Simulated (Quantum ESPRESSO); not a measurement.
Output of a Quantum ESPRESSO run (abridged):

```
     Message from routine setup:
     using ibrav=0 with symmetry is DISCOURAGED, use correct ibrav instead
     G-vector sticks info
     --------------------
     sticks:   dense  smooth     PW     G-vecs:    dense   smooth      PW
     Sum        1767    1411    445                66367    47489    8281

     bravais-lattice index     =            0
     lattice parameter (alat)  =      13.4340  a.u.
     unit-cell volume          =    1389.0715 (a.u.)^3
     number of atoms/cell      =            8
     number of atomic types    =            2
     number of electrons       =        60.00
     number of Kohn-Sham states=           36
     kinetic-energy cutoff     =      40.0000  Ry
     charge density cutoff     =     200.0000  Ry
     scf convergence threshold =      1.0E-10
     mixing beta               =       0.3000
     number of iterations used =            8  plain     mixing
     Exchange-correlation= SLA  PW   PSX  PSC
                           (   1   4  10   8   0   0   0)

     crystal axes: (cart. coord. in units of alat)
               a(1) = (   0.323880  -0.946098   0.000000 )
               a(2) = (   0.323880   0.946098   0.000000 )
               a(3) = (   0.000000   0.000000   0.934878 )

     reciprocal axes: (cart. coord. in units 2 pi/alat)
               b(1) = (  1.543780 -0.528486  0.000000 )
               b(2) = (  1.543780  0.528486 -0.000000 )
               b(3) = ( -0.000000  0.000000  1.069659 )

     ./la_pbesol_v1.uspp.F.UPF
     Pseudo is Ultrasoft + core correction, Zval = 11.0
     Using radial grid of  995 points,  8 beta functions with:
     Q(r) pseudized with  8 coefficients,  rinner =    1.700   1.700   1.700
                                                       1.700   1.700   1.700
                                                       1.700

     ./si_pbesol_v1.uspp.F.UPF
     Pseudo is Ultrasoft + core correction, Zval =  4.0
     Using radial grid of  899 points,  6 beta functions with:
     Q(r) pseudized with  8 coefficients,  rinner =    0.900   0.900   0.900
                                                       0.900   0.900

     atomic species   valence    mass     pseudopotential
     La               11.00   138.90550     La( 1.00)
     Si                4.00    28.08500     Si( 1.00)

      8 Sym. Ops., with inversion, found ( 4 have fractional translation)

   Cartesian axes

     site n.     atom                  positions (alat units)
         1        La     tau(   1) = (   0.3238804   0.4257820   0.2337194  )
         2        La     tau(   2) = (   0.3238804  -0.4257820   0.7011583  )
         3        La     tau(   3) = (   0.3238804  -0.0974103   0.2337194  )
         4        La     tau(   4) = (   0.3238804   0.0974103   0.7011583  )
         5        Si     tau(   5) = (   0.3238804   0.7733027   0.8751671  )
         6        Si     tau(   6) = (   0.3238804  -0.7733027   0.0597106  )
         7        Si     tau(   7) = (   0.3238804  -0.7733027   0.4077282  )
         8        Si     tau(   8) = (   0.3238804   0.7733027   0.5271495  )

     number of k points=    18  Methfessel-Paxton smearing, width (Ry)=  0.0147
                       cart. coord. in units 2pi/alat
        k(    1) = (   0.3087560   0.0000000   0.1337073), wk =   0.0800000
        k(    2) = (   0.3087560   0.0000000   0.4011220), wk =   0.0800000
        k(    3) = (   0.6175120   0.1056973   0.1337073), wk =   0.1600000
   [... 15 lines left out ...]

     Dense  grid:    66367 G-vectors     FFT dimensions: (  64,  64,  60)

     Smooth grid:    47489 G-vectors     FFT dimensions: (  60,  60,  54)

     Initial potential from superposition of free atoms

     starting charge      59.8799, renormalised to      60.0000

     negative rho (up, down):  3.041E-01 0.000E+00

     Self-consistent Calculation

     iteration #  1     ecut=    40.00 Ry     beta= 0.30
     Davidson diagonalization with overlap
     ethr =  1.00E-02,  avg # of iterations =  2.0

     Threshold (ethr) on eigenvalues was too large:
     Diagonalizing with lowered threshold

     Davidson diagonalization with overlap
     ethr =  2.41E-04,  avg # of iterations =  3.9

     negative rho (up, down):  2.826E-01 0.000E+00

     total energy              =    -447.43179016 Ry
     estimated scf accuracy    <       0.16566207 Ry

     iteration #  2     ecut=    40.00 Ry     beta= 0.30
     Davidson diagonalization with overlap
     ethr =  2.76E-04,  avg # of iterations =  4.4

     negative rho (up, down):  2.716E-01 0.000E+00

     total energy              =    -447.45263899 Ry
     estimated scf accuracy    <       0.05435107 Ry

     iteration #  3     ecut=    40.00 Ry     beta= 0.30
     Davidson diagonalization with overlap
     ethr =  9.06E-05,  avg # of iterations =  2.8

     negative rho (up, down):  2.465E-01 0.000E+00

     total energy              =    -447.45347817 Ry
     estimated scf accuracy    <       0.01353912 Ry

   [... 13 blocks of this kind left out ...]

     iteration # 17     ecut=    40.00 Ry     beta= 0.30
     Davidson diagonalization with overlap
     ethr =  1.34E-12,  avg # of iterations =  5.1

     negative rho (up, down):  2.291E-01 0.000E+00

     total energy              =    -447.45591770 Ry
     estimated scf accuracy    <          1.6E-10 Ry

     iteration # 18     ecut=    40.00 Ry     beta= 0.30
     Davidson diagonalization with overlap
     ethr =  2.64E-13,  avg # of iterations =  2.0

     negative rho (up, down):  2.291E-01 0.000E+00

     End of self-consistent calculation

          k = 0.3088 0.0000 0.1337 (  5947 PWs)   bands (ev):

   -21.9488 -21.8932 -21.8085 -21.7312  -6.1616  -6.0538  -5.9874  -5.7694
    -5.7089  -5.6185  -5.5803  -5.4605  -5.3923  -5.2455  -5.1364  -5.1112
     1.4009   2.9637   3.8856   5.4998   7.0918   7.2552   7.7099   8.6645
     9.1445   9.1611   9.4484   9.5734  10.1057  10.7028  10.9844  11.1062
    11.6383  11.8143  12.0802  12.1756

          k = 0.3088 0.0000 0.4011 (  5935 PWs)   bands (ev):

   -21.9305 -21.9076 -21.7882 -21.7561  -6.1602  -6.0828  -5.8539  -5.7242
    -5.7106  -5.6385  -5.5061  -5.4732  -5.4379  -5.3491  -5.1613  -5.1484
     1.7415   2.3072   4.4644   4.9695   7.4475   7.5508   8.2130   8.4719
     8.6083   9.1487   9.5278   9.5327  10.4974  10.7467  11.0703  11.1045
    11.1659  11.3826  11.4531  11.7754

   [... 16 blocks of this kind left out ...]

     the Fermi energy is    10.6201 ev

!    total energy              =    -447.45591770 Ry
     estimated scf accuracy    <          9.2E-11 Ry
     smearing contrib. (-TS)   =      -0.00022754 Ry
     internal energy E=F+TS    =    -447.45569016 Ry

     The total energy is F=E-TS. E is the sum of the following terms:
     one-electron contribution =      -4.82927337 Ry
     hartree contribution      =      30.50918081 Ry
     xc contribution           =    -212.60806426 Ry
     ewald contribution        =    -260.52753334 Ry

     convergence has been achieved in  18 iterations

     negative rho (up, down):  2.291E-01 0.000E+00

     Forces acting on atoms (cartesian axes, Ry/au):

     atom    1 type  1   force =     0.00000000   -0.00294532    0.00000000
     atom    2 type  1   force =     0.00000000    0.00294532    0.00000000
     atom    3 type  1   force =     0.00000000    0.00266017    0.00000000
     atom    4 type  1   force =    -0.00000000   -0.00266017   -0.00000000
     atom    5 type  2   force =     0.00000000    0.00120012    0.00346066
     atom    6 type  2   force =     0.00000000   -0.00120012   -0.00346066
     atom    7 type  2   force =     0.00000000   -0.00120012    0.00346066
     atom    8 type  2   force =     0.00000000    0.00120012   -0.00346066

     Total force =     0.009229     Total SCF correction =     0.000016

     negative rho (up, down):  2.291E-01 0.000E+00
          total   stress  (Ry/bohr**3)                   (kbar)     P=      -28.01
  -0.00020888  -0.00000000   0.00000000          -30.73       -0.00        0.00
  -0.00000000  -0.00019104   0.00000000           -0.00      -28.10        0.00
   0.00000000   0.00000000  -0.00017130            0.00        0.00      -25.20

   JOB DONE.
```

Question: Reconstruct the input of this run.

Answer: Other spellings and defaults could give the same log, and not every line can be read from it. The input that was run (DFT, PBEsol, plane waves, GBRV 1.5 ultrasoft (PBESOL) pseudopotentials):

```fortran
&CONTROL
 calculation = 'scf',
 prefix = 'LaSi',
 outdir = './tmp',
 pseudo_dir = './',
 tprnfor = .true.,
 tstress = .true.,
/
&SYSTEM
 ibrav = 0,
 nat = 8,
 ntyp = 2,
 ecutwfc = 40,
 ecutrho = 200,
 occupations = 'smearing',
 smearing = 'methfessel-paxton',
 degauss = 0.0147,
/
&ELECTRONS
 conv_thr = 1.0d-10,
 mixing_beta = 0.3,
/
ATOMIC_SPECIES
La   138.9055  la_pbesol_v1.uspp.F.UPF
Si    28.0850  si_pbesol_v1.uspp.F.UPF
CELL_PARAMETERS {bohr}
   4.3510188129   -12.7099105204     0.0000000000
   4.3510188129    12.7099105204     0.0000000000
   0.0000000000     0.0000000000    12.5591765160
ATOMIC_POSITIONS {crystal}
La    0.2749800000    0.7250200000    0.2500000000
La    0.7250200000    0.2749800000    0.7500000000
La    0.5514800000    0.4485200000    0.2500000000
La    0.4485200000    0.5514800000    0.7500000000
Si    0.0913200000    0.9086800000    0.9361300000
Si    0.9086800000    0.0913200000    0.0638700000
Si    0.9086800000    0.0913200000    0.4361300000
Si    0.0913200000    0.9086800000    0.5638700000
K_POINTS {automatic}
5 5 4  1 1 1
```

The starting cell comes from a database of computed structures (which also holds hypothetical and non-ambient phases and stackings), without a prior relaxation at this level.
